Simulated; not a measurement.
Surface energy of the (100) surface of rock-salt PbSe in its 1x1 cell (cut with top plane Pb + Se, bottom plane Pb + Se), outermost plane spacing 3.11 Å in the ideal cut, worked from total energies, which count from the potentials' own zero.

These are PBE (plane waves to 420 eV, PAW) values and carry that method's errors.

Model: 10-atom slab, Pb5Se5, 12.4 Å thick at the start, 6x6x1 mesh, Fermi-Dirac 0.025 eV, dipole correction, all atoms relaxed; symmetry of the start imposed; no spin, no spin-orbit, no U.

```
quantity                                               value
--------------------------------------------  --------------
slab, Pb5Se5                                  -86882.6616 eV
bulk cell, PbSe, on the slab's in-plane mesh  -17376.6234 eV
area of one face                                   19.329 Å²
```

Problem. What surface energy follows, as the mean over the slab's two faces?

Solution. the slab holds N = 5 bulk cells, so E(slab) − N·E(bulk) = 0.456 eV. Divided by 2A = 38.66 Å² this is 11.8 meV/Å², and with 1 eV/Å² = 16.02 J/m², γ = 0.19 J/m².
